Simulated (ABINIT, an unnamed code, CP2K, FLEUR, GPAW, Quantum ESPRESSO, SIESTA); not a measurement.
# One structure in several programs: Al2CdS4 (I-4, 7 atoms in the cell)

Self-consistent single point, at a second geometry (lattice scaled by 0.98). First geometry:

```xyz
7
Lattice="-2.7949 2.7949 5.0861 2.7949 -2.7949 5.0861 2.7949 2.7949 -5.0861" Properties=species:S:1:pos:R:3 pbc="T T T"
Al     0.0000     2.7949     2.5430
Al     0.0000     0.0000     5.0861
Cd     0.0000     0.0000     0.0000
S     -1.2306     1.3155     3.7205
S      1.3155     1.2306     6.4517
S      4.0255     1.4793    -1.3656
S      1.4793     1.5642     1.3656
```

Shared settings, as the unnamed code writes them: kpoints.mp_grid.grid = 6 6 6; scf.occupations.method = fixed. Potentials and cutoffs stand in the table.

```json
[
 {"code": "FLEUR", "model": "PBEsol, all-electron FLAPW (FLEUR), scalar-relativistic valence", "ΔF from the first geometry (meV/atom)": "15.1", "pressure (GPa)": "–", "largest force (eV/Å)": "0.593", "gap on the mesh (eV)": "3.002", "cutoff": "Kmax 4 1/bohr"},
 {"code": "ABINIT", "model": "PBEsol, PAW (JTH v2.0 PBE PAW, files made for PBE)", "ΔF from the first geometry (meV/atom)": "15.7", "pressure (GPa)": "4.39", "largest force (eV/Å)": "0.607", "gap on the mesh (eV)": "2.979", "cutoff": "21 Ha"},
 {"code": "GPAW", "model": "PBEsol, GPAW PAW datasets PBEsol (made by gpaw-setup)", "ΔF from the first geometry (meV/atom)": "15.3", "pressure (GPa)": "4.30", "largest force (eV/Å)": "0.631", "gap on the mesh (eV)": "2.984", "cutoff": "550 eV"},
 {"code": "unnamed code", "model": "PBEsol, PAW files made with PBE", "ΔF from the first geometry (meV/atom)": "14.1", "pressure (GPa)": "4.18", "largest force (eV/Å)": "0.583", "gap on the mesh (eV)": "2.990", "cutoff": "420 eV"},
 {"code": "CP2K", "model": "PBEsol, GPW, DZVP-MOLOPT-SR-GTH basis, GTH-PBE potentials (GTH_POTENTIALS)", "ΔF from the first geometry (meV/atom)": "22.6", "pressure (GPa)": "5.28", "largest force (eV/Å)": "0.683", "gap on the mesh (eV)": "2.968", "cutoff": "grid 500 Ry"},
 {"code": "Quantum ESPRESSO", "model": "PBEsol, GBRV 1.5 ultrasoft (PBESOL) pseudopotentials", "ΔF from the first geometry (meV/atom)": "14.7", "pressure (GPa)": "4.21", "largest force (eV/Å)": "0.575", "gap on the mesh (eV)": "2.979", "cutoff": "40 Ry"},
 {"code": "SIESTA", "model": "GGA PBEsol, numerical atomic orbitals DZP, PseudoDojo PBEsol standard norm-conserving potentials (rewritten from UPF to PSML)", "ΔF from the first geometry (meV/atom)": "13.3", "pressure (GPa)": "4.22", "largest force (eV/Å)": "0.853", "gap on the mesh (eV)": "3.214", "cutoff": "grid 400 Ry"}
]
```

A dash marks a value that a program does not give, or that is left out as unsure.

Gaps are read on the mesh.

The spread over the programs that give each value: ΔF from the first geometry within 9.3 meV/atom; pressure within 1.10 GPa; largest force within 0.278 eV/Å; gap on the mesh within 0.246 eV.

CP2K and SIESTA use small atom-centred bases, whose incompleteness enters pressures, forces and empty levels differently from a plane-wave cutoff. FLEUR treats all electrons, but the usual bases taken here (sphere radii, linearisation, local orbitals, empty states) were not tested for convergence, so the values are no reference for the others. The unnamed code's pressure is given at a fixed set of plane waves, as the other plane-wave codes print theirs. In the pressure, CP2K (by 1.03) lies more than 1 GPa from the median of the plane-wave programs. In the gap, SIESTA (by 0.233) lies more than 0.12 eV from the median of the plane-wave programs. In the force vectors, CP2K (by 0.170) and SIESTA (by 0.258) lie more than 0.08 eV/Å from the median of the plane-wave programs.

The starting cell comes from a database of computed structures (which also holds hypothetical and non-ambient phases and stackings), without a prior relaxation at this level. For this run, on top of that: lattice scaled by 0.98.

Keys are those of the unnamed code.
